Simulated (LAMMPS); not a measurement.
Quenches at 1e+13 K/s across the composition of Cu (fcc) with a share x of Cu sites Ni; each row starts from its own melt temperature.

Computed with classical MD, pair style eam/alloy, file CuNi.eam.alloy; code LAMMPS.

| x | density | state |
|---|---|---|
| 0.1 | 8.60 g/cm³ (one sample) | crystallised, but still ordering while the density was averaged, so the density is too low for the final crystal |
| 0.25 | 8.64 g/cm³ (one sample) | crystallised |
| 0.5 | 8.46 g/cm³ (one sample) | only partly crystallised, much disorder left |
| 0.75 | 8.47 g/cm³ (one sample) | glass |
| 0.9 | 8.51 g/cm³ (one sample) | glass |

Caution (rows 0.1; 0.25; 0.5): the cell keeps the atom count and shape of the starting crystal, which eases freezing.
